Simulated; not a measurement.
The parent structure is HgSe in the zinc blende structure (space group F-43m, No. 216; a = 6.260 Å). Axes: x, y, z lie along the cube axes.

All numbers come from PBE (PAW; 420 eV plane waves; spin-orbit coupling left out).

Strains are applied to the cell and any free atomic positions relax; under biaxial strain the out-of-plane vector relaxes too.

One change was made to it. Results:

The pressure (mean of the normal stresses, compression positive) goes from zero to 0.4 GPa; the energy rises by 1.6 meV/atom; the volume per atom decreases by 0.277 Å³ to 30.39 Å³.

Which of these changes matches the shifts?
(A) biaxial strain −3.00 %, plane normal [001], relaxed out of plane
(B) biaxial strain +1.50 %, plane normal [001], relaxed out of plane
(C) biaxial strain +2.00 %, plane normal [001], relaxed out of plane
(D) biaxial strain −1.50 %, plane normal [001], relaxed out of plane

D, biaxial strain −1.50 %, plane normal [001], relaxed out of plane. For comparison, the volume per atom in the other runs: biaxial strain +2.00 %, plane normal [001], relaxed out of plane gives 30.97 Å³; biaxial strain −3.00 %, plane normal [001], relaxed out of plane gives 30.07 Å³; biaxial strain +1.50 %, plane normal [001], relaxed out of plane gives 30.90 Å³.

Stability against distortions was not tested. All final runs are without spin polarisation. Gaps under 0.05 eV, about the width of the smearing, are given as zero.
